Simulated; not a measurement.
A computed series for hypothetical P6_3/mmc SnSe2: stacking variants

Start from SnSe$_{2}$ in the 2H-MoS2 type structure (space group P6_3/mmc, No. 194; a = 3.833 Å, c = 11.507 Å; a hypothetical phase, not in the database extracts checked; layered, stacked along the Cartesian z axis).

Each stacking is fully relaxed. Where Se sits straight above Se of the next layer (one layer a cell, not shifted; two layers a cell, second turned by 180° and shifted one way), the relaxation joins the layers by covalent Se–Se bonds at both levels, so these two are no longer stacks of separate layers. Here a/√3 is a third of the long diagonal of a hexagonal layer's cell, and shifts in brackets are in units of the in-plane vectors.

Levels (PAW): PBE-D3(BJ) (420 eV, spin-orbit coupling left out); PBEsol-D3(BJ) (420 eV, no spin-orbit coupling).

The base cell above is that of PBE-D3(BJ); each level relaxes its own structures.

Notes on the quantities. energy relative to the base: σ→0; to 0.01 eV only: unlike meshes or grids.

| case | energy relative to the base, PBE-D3(BJ) | energy relative to the base, PBEsol-D3(BJ) |
|---|---|---|
| one layer a cell, next layer not shifted, start P-6m2 | -0.05 eV/atom | 0.00 eV/atom |
| one layer a cell, next layer shifted by a/√3 one way, start R3m | -0.01 eV/atom | [?] |
| two layers a cell, second shifted by a/√3 one way, start P-6m2 | 0.00 eV/atom | 0.00 eV/atom |
| two layers a cell, second turned by 180° and shifted by a/√3 one way, start P6_3/mmc | 0.00 eV/atom | [?] |
| two layers a cell, second turned by 180° and shifted by a/√3 the other way, start P6_3/mmc | -0.02 eV/atom | -0.02 eV/atom |

Some entries are withheld; estimate them.


- one layer a cell, next layer shifted by a/√3 one way, start R3m, energy relative to the base, PBEsol-D3(BJ): -0.01 eV/atom
- two layers a cell, second turned by 180° and shifted by a/√3 one way, start P6_3/mmc, energy relative to the base, PBEsol-D3(BJ): +0.04 eV/atom

The two levels differ by at most about 0.05 eV/atom. They disagree on the order of one layer a cell, next layer shifted by a/√3 one way, start R3m and one layer a cell, next layer not shifted, start P-6m2.

Stability against distortions was not tested. All final runs are without spin polarisation.
